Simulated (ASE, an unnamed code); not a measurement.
A thermal frame of Al3Sc (Cu3Au type, fully ordered), cell Sc27Al81, with the crystal as the starting point [in the CHGNet run: it stayed crystalline; mean temperature 308 K (target 300 K); density 2.91 g/cm³, volume +4 % from the start crystal's], from MD with the machine-learned potential CHGNet 0.3.0 in ASE at 300 K. Computed with PBE (plane waves, PAW; the unnamed code).

- plane-wave cutoff = 420 eV
- k-points = one point, (1/4, 1/4, 1/4)
- Fermi-Dirac width = 0.086 eV
- spin = not polarised; no spin-orbit coupling

A check of the k-sampling: on the last frame of the same run a denser mesh moved the PBE forces by 0.026 eV/Å rms, the static pressure by 0.01 GPa and the free energy by -3 meV/atom. CHGNet's forces on these frames are only 0.51 times the DFT ones, so the atoms are displaced more than DFT's own dynamics would at this temperature.

```xyz
108
Lattice="12.4773 0.0000 0.0000 0.0000 12.4773 0.0000 0.0000 0.0000 12.4773" Properties=species:S:1:pos:R:3 pbc="T T T"
Sc    -0.2441     0.2223     0.2997
Al     0.0295     2.2326     2.4561
Al     2.2028     0.1114     2.2159
Al     2.1053     2.0378     0.0418
Sc    -0.2126    -0.0125     4.0315
Al    -0.1044     2.1060     6.3526
Al     1.9345     0.0523     6.3704
Al     1.8653     2.0643     4.2236
Sc    -0.1030    -0.1278     8.5719
Al    -0.0088     1.9839    10.4111
Al     2.1222     0.0838    10.5489
Al     2.0574     2.0559     8.3408
Sc    -0.1085     4.2677     0.0667
Al     0.1925     6.5175     2.0910
Al     1.9945     4.3355     2.1542
Al     2.0740     6.2471     0.0214
Sc     0.0700     4.3555     4.4532
Al    -0.1099     6.3599     6.2834
Al     1.9068     4.2627     6.3495
Al     1.9469     6.4046     4.1466
Sc    -0.3767     4.1287     8.4647
Al    -0.2188     6.3874    10.3080
Al     1.8943     4.0575    10.3083
Al     1.7534     6.3004     8.5347
Sc    -0.1478     8.3813     0.0359
Al     0.0959    10.3847     2.0750
Al     1.9323     8.5091     2.1869
Al     2.1451    10.5453     0.1419
Sc    -0.1697     8.5378     4.3553
Al    -0.1309    10.4936     6.4419
Al     2.0205     8.3626     6.4410
Al     1.9378    10.7422     4.3389
Sc    -0.2843     8.3946     8.3866
Al    -0.0918    10.5364    10.4417
Al     1.8959     8.2310    10.4313
Al     1.8949    10.3701     8.4636
Sc     4.0705     0.0912     0.1531
Al     4.2360     2.3600     2.0261
Al     6.1989     0.2216     2.1990
Al     6.2278     2.3920    -0.0500
Sc     4.1166     0.1187     4.1887
Al     4.1470     2.3239     6.3393
Al     5.9875     0.1553     6.2184
Al     6.1013     2.4228     4.1300
Sc     4.0377     0.1652     8.3848
Al     4.1740     2.2853    10.3240
Al     6.1388     0.3836    10.4817
Al     6.1734     2.4310     8.2687
Sc     3.8060     4.2194     0.0230
Al     4.0351     6.1985     2.1943
Al     6.1701     4.4151     2.1926
Al     6.1033     6.4224     0.3278
Sc     3.8700     4.2129     4.3414
Al     3.9307     6.5075     6.3577
Al     6.2149     4.2756     6.2522
Al     6.0817     6.0650     4.5518
Sc     4.0047     4.3171     8.3437
Al     4.3713     6.4302    10.4073
Al     6.0848     4.2855    10.5941
Al     6.3284     6.1662     8.4966
Sc     4.1089     8.4114     0.0694
Al     4.1952    10.4233     2.0726
Al     6.2072     8.3002     2.2341
Al     6.1426    10.5376     0.1847
Sc     4.1024     8.2952     4.1775
Al     4.1752    10.4821     6.1513
Al     6.1665     8.5477     6.3417
Al     6.0643    10.4224     4.2966
Sc     4.0118     8.4659     8.4302
Al     3.8816    10.5135    10.3861
Al     6.0723     8.6579    10.4876
Al     6.0614    10.5560     8.4453
Sc     8.2502     0.1302     0.2494
Al     7.9048     2.1186     2.2732
Al    10.1296     0.2648     2.3660
Al    10.3082     2.0706     0.0484
Sc     8.1450     0.0713     4.3083
Al     8.1219     2.1642     6.2113
Al    10.3637     0.2399     6.3955
Al    10.4139     2.3384     4.4607
Sc     8.0431     0.1139     8.4678
Al     8.3736     1.9623    10.5777
Al    10.3597    -0.1277    10.7181
Al    10.3120     2.0140     8.6699
Sc     8.2077     4.1462     0.2957
Al     8.2846     6.3687     2.1961
Al    10.6329     4.3818     2.2696
Al    10.3340     6.3224    -0.0186
Sc     8.2508     4.4345     4.1768
Al     8.1538     6.4363     6.4106
Al    10.2548     4.3490     6.3172
Al    10.4846     6.3290     4.0061
Sc     8.2747     4.0762     8.3762
Al     8.2415     6.1693    10.7642
Al    10.2985     4.3276    10.5924
Al    10.1624     6.3774     8.1785
Sc     8.1863     8.3772     0.1321
Al     8.2389    10.4251     2.1169
Al    10.4368     8.4734     2.2104
Al    10.2416    10.3680     0.2453
Sc     8.1833     8.2722     4.3472
Al     8.0876    10.5285     6.4731
Al    10.0831     8.6084     6.2745
Al    10.0340    10.4936     4.4729
Sc     8.1159     8.3934     8.6045
Al     8.1327    10.5385    10.4760
Al    10.2227     8.3431    10.5023
Al    10.0271    10.6410     8.3322
```

### Question
Give the forces on all atoms (eV/Å), the static pressure (no kinetic part).

### Answer

```
atom               Fx Fy Fz
-----  --------------------
Sc1     1.395 -1.166 -0.091
Al2     -0.749 0.333 -1.467
Al3    -0.948 -0.069 -0.349
Al4      -0.841 0.439 0.198
Sc5       0.324 0.094 1.668
Al6      0.234 -0.109 0.251
Al7     -0.067 0.181 -0.121
Al8       0.903 0.296 0.756
Sc9     -0.139 1.564 -1.194
Al10     -0.231 0.501 0.798
Al11    -0.743 0.117 -0.150
Al12     -0.681 0.439 0.085
Sc13    0.723 -0.568 -0.170
Al14    -1.029 -0.764 0.249
Al15    -0.355 -0.460 0.084
Al16    -0.676 0.755 -0.196
Sc17   -0.969 -0.482 -1.461
Al18     -0.157 0.257 0.483
Al19     0.257 -0.043 0.742
Al20      0.211 0.177 0.536
Sc21     1.498 0.558 -0.587
Al22    -0.244 -0.494 0.888
Al23     -0.051 0.425 0.488
Al24    0.795 -0.256 -0.667
Sc25     0.678 0.245 -0.453
Al26     -0.696 0.699 0.339
Al27    0.838 -0.115 -0.082
Al28   -0.928 -0.370 -0.229
Sc29    0.573 -0.131 -0.246
Al30    -0.182 0.208 -0.486
Al31    -0.670 0.495 -0.598
Al32    0.255 -1.331 -0.279
Sc33     0.208 0.512 -0.145
Al34     0.065 -1.060 1.183
Al35      0.239 0.631 0.415
Al36     0.232 0.266 -0.242
Sc37     1.006 0.373 -0.608
Al38    -0.501 -0.637 0.528
Al39   -0.756 -0.876 -0.136
Al40    -0.903 -1.181 0.626
Sc41     -0.158 0.427 0.110
Al42   -0.414 -0.738 -0.177
Al43     0.651 -0.029 0.561
Al44    -0.250 -0.844 0.729
Sc45    0.592 -0.578 -0.291
Al46    -0.583 -0.197 0.547
Al47    -0.165 -0.855 0.262
Al48    -0.565 -1.239 0.494
Sc49     1.869 0.390 -0.319
Al50    -0.041 0.509 -0.086
Al51    -0.493 -0.197 0.130
Al52    0.123 -0.700 -0.915
Sc53     0.569 0.543 -0.477
Al54     0.426 -0.961 0.091
Al55    -0.240 -0.527 0.951
Al56    -0.199 1.925 -1.298
Sc57      0.220 0.251 0.161
Al58    -0.889 -0.260 0.505
Al59     0.451 0.124 -0.418
Al60    -0.659 0.590 -0.202
Sc61    -0.328 -0.120 0.008
Al62     -0.362 0.258 0.773
Al63     -0.187 0.377 0.111
Al64     0.234 0.007 -0.382
Sc65     -0.277 0.724 0.375
Al66     -0.835 0.076 0.867
Al67    -0.352 -0.693 0.398
Al68     0.637 0.207 -0.599
Sc69    0.428 -0.332 -0.089
Al70     0.505 -0.039 0.472
Al71    -0.002 -0.535 0.420
Al72    -0.220 0.027 -0.136
Sc73   -0.359 -0.340 -0.644
Al74     1.443 0.703 -0.309
Al75    0.249 -0.106 -0.577
Al76     -0.081 0.919 0.381
Sc77    -0.130 0.242 -0.020
Al78      0.256 0.190 0.332
Al79    -0.432 -0.452 0.018
Al80   -0.511 -0.422 -0.661
Sc81     0.590 0.645 -0.590
Al82     -0.328 0.940 0.031
Al83    -0.551 0.396 -0.715
Al84   -0.181 -0.124 -0.490
Sc85     1.257 0.850 -0.754
Al86     0.154 0.043 -0.184
Al87   -0.840 -0.523 -0.416
Al88     -0.081 0.000 0.931
Sc89     0.665 -0.991 0.581
Al90    0.078 -0.560 -0.044
Al91    0.014 -0.187 -0.150
Al92     -0.433 0.444 0.944
Sc93      0.512 1.010 0.506
Al94    -0.475 0.271 -0.963
Al95   -0.465 -0.577 -0.171
Al96     0.225 -0.175 0.909
Sc97     0.115 0.165 -0.188
Al98     -0.234 0.164 0.876
Al99   -0.583 -0.232 -0.002
Al100    0.401 0.579 -0.413
Sc101   -0.326 0.687 -0.975
Al102   -0.234 0.069 -0.556
Al103    0.767 -0.855 1.002
Al104    0.849 0.370 -0.806
Sc105    0.222 0.174 -0.948
Al106     0.134 0.024 0.645
Al107    -0.008 0.318 0.013
Al108    0.915 -0.700 0.469
```
- static pressure (no kinetic part) = -0.88 GPa
